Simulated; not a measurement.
# F on the (100) surface of silicon (2x1 dimers with F on every atom; a constructed slab, bottom: monofluoride dimers), one in a cell of 60 Å², started at the site 'bridge F-F (span 3.6 Å)'

Calculation: PBE (plane waves to 420 eV, PAW).

Set-up: 41 atoms, 12.3 Å thick at the start with caps and adatoms under the adsorbate (thin: gaps and levels are the slab's own); mesh 3x3x1; 0.01 eV smearing; dipole correction on; 20 atoms held, the rest relaxed; symmetry of the start imposed; spin-polarised, no spin-orbit, no U, no dispersion correction. The slab shows no gap over 0.04 eV on its mesh. The starting moment vanished. At the end it sits between the 2 Si of a surface dimer, bonded to both, and the Si–Si bond of that dimer is broken; the top plane of the host is the layer of F above them. In PBE this state lies 0.04 eV over the lowest of the starts that converged ('top F', where the adsorbate broke or entered a bond of the host).

```
Item                                                                                                       Value
------------------------------------------------------------------------------------------------------  --------
energy of the end state, in which the adsorbate ended below the top plane of the host, against ½ F2(g)  -2.72 eV
change of the step from the bottom to the top vacuum level, against the clean slab                      -0.64 eV
energy released by relaxation                                                                            4.10 eV
height of the binding atom over the mean of the host atoms within 0.3 Å of the top one                  -0.881 Å
largest move of a host atom                                                                               0.65 Å
```

A negative adsorption energy means that the adsorbate is more stable on the surface than in its reference.
